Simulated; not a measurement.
A structure of (BaSnO3)1/(LaScO3)2 cubic perovskite (001) superlattice on BaSnO3 (LaScO3 held in this type, which need not be the stable form; untilted, as the cell's symmetry holds it, where a distortion can lie lower) off equilibrium:

```
CELL_PARAMETERS angstrom
      4.17602     0.00000     0.00000
      0.00000     4.17602     0.00000
      0.00000     0.00000    12.15531
ATOMIC_POSITIONS crystal
  Ba 0.00000 0.00000 0.00000
  O  0.50000 0.50000 0.00000
  Sn 0.50000 0.50000 0.17178
  O  0.50000 0.00000 0.17178
  O  0.00000 0.50000 0.17178
  La 0.00000 0.00000 0.33972
  O  0.50000 0.50000 0.33972
  Sc 0.50000 0.50000 0.50383
  O  0.50000 0.00000 0.50383
  O  0.00000 0.50000 0.50383
  La 0.00000 0.00000 0.66794
  O  0.50000 0.50000 0.66794
  Sc 0.50000 0.50000 0.83206
  O  0.50000 0.00000 0.83206
  O  0.00000 0.50000 0.83206
```

Calculation: PBE (plane waves to 420 eV, PAW). Spin–orbit coupling is left out. Its k-point mesh 9×9×3, Fermi–Dirac width 0.05 eV.

**Question.** What forces act on the atoms (eV/Å, in the order given), and what is the pressure?

**Answer.** 
```csv
atom,Fx,Fy,Fz
Ba1,0.000,0.000,-1.388
O2,0.000,0.000,2.561
Sn3,0.000,0.000,-2.369
O4,0.000,0.000,1.450
O5,0.000,0.000,1.450
La6,0.000,0.000,0.765
O7,0.000,0.000,-1.783
Sc8,0.000,0.000,1.573
O9,0.000,0.000,-0.774
O10,0.000,0.000,-0.774
La11,0.000,0.000,1.726
O12,0.000,0.000,-1.037
Sc13,0.000,0.000,0.658
O14,0.000,0.000,-1.029
O15,0.000,0.000,-1.029
```

Pressure: -2.32 GPa.
